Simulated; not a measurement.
A computed series for Ag2S: pressure series

The reference is Ag₂S in the anti-fluorite structure (space group Fm-3m, No. 225; a = 6.236 Å; a model cell, its experimental status unchecked).

Cell and atoms are relaxed at each pressure.

The values are results of plane-wave PAW DFT at the PBE level (unnamed code 420 eV), no spin-orbit coupling, earlier PAW set, not measurements.

| pressure (GPa) | volume per atom (Å³/atom) |
|---|---|
| -2 | 20.918 |
| -1 | ? |
| 0 | 20.211 |
| 1.8 | 19.689 |
| 4.2 | 19.101 |
| 9 | 18.174 |
| 18 | 16.937 |
| 45 | 14.812 |
| 60 | 14.070 |

Task: Fit the third-order Birch–Murnaghan form P(V) = (3B₀/2)[(V₀/V)^(7/3) − (V₀/V)^(5/3)]·[1 + (3/4)(B₀′ − 4)((V₀/V)^(2/3) − 1)] (squares taken in P) to the rows shown and predict the withheld row.

Result: Least squares on the printed values gives V₀ = 20.213 Å³/atom, B₀ = 64.2 GPa, B₀′ = 5.2; this predicts 20.544 Å³/atom, and the run gives 20.548 Å³/atom, 0.004 higher.

Load acts through the strain it causes; cell and atoms are relaxed under it. No phonon test of stability was made. No other phases were tried under pressure. All final runs are without spin polarisation. This is not the structure that Ag2S has at room temperature and ambient pressure.
